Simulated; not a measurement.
## Migration barriers: interstitial H in silicon, charge state +1

Consider interstitial H in silicon, charge state +1. Computed with PBE, PAW (plane waves to 420 eV).

Cell of 64 host sites held at the relaxed PBE lattice; a 2×2×2 k-point mesh shifted by half a step; Fermi-Dirac width 0.01 eV, spin-restricted; finite-size errors left in. Energies are static. The charge state is imposed; whether it is stable for some Fermi level was not computed. Sites that were not tried may lie lower.

Barriers: single points on a 3×3×3 k-point mesh shifted by half a step at the bands' geometries.

```csv
Route,Start site over the lowest site run (eV),Hop (Å),Forward barrier (eV),Backward barrier (eV),Neighbours at the start,Neighbours at the saddle,Saddle order,"Forward, on the band's own sampling (eV)"
"several atoms move together, H the farthest",0.00,1.95,0.42,0.42,2 Si at 1.60 Å,"Si at 1.58, 2 Si at 2.00 Å",first order,0.42
```

Paths come from nudged elastic bands with a climbing image.   A further band (several atoms move together, H the farthest, 3.35 Å) gave 0.42 eV forward on its own sampling, 0.42 eV above the lowest site run, but a shoulder points to a second hump between its images, so it is not taken as a result.

The whole set of runs took very roughly 4 core-hours.
